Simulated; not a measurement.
AgI (F-43m): electron mass 0.159 mₑ, hole mass 0.710 mₑ, dielectric constants ε∞ = 5.93 and ε₀ = 7.26, effective LO phonon energy 16.1 meV (band masses from PBEsol with spin-orbit coupling, rigid bands in cell and atoms relaxed with PBEsol; dielectric constants and zone-centre modes from LDA run with an electronic-structure code on its own relaxed cell).

Estimate a shallow donor's binding energy, its radius and the Mott density in the hydrogenic model.

E_d = 13.606 eV × m/ε₀² = 41.0 meV and a = 0.0529 nm × ε₀/m = 2.42 nm; n^(1/3) a = 0.26 gives 1.2e18 cm⁻³. The orbit spans many cells, so the model is sensible.

Bracket the exciton binding energy.

The reduced mass is 0.130 mₑ, which gives 33.5 meV with ε₀ and 50.3 meV with ε∞. Both lie over the phonon energy, so the ions can't follow and ε∞ is the better guide.

Isotropic masses (harmonic means over directions) and a parabolic band; the masses carry the functional's gap error.
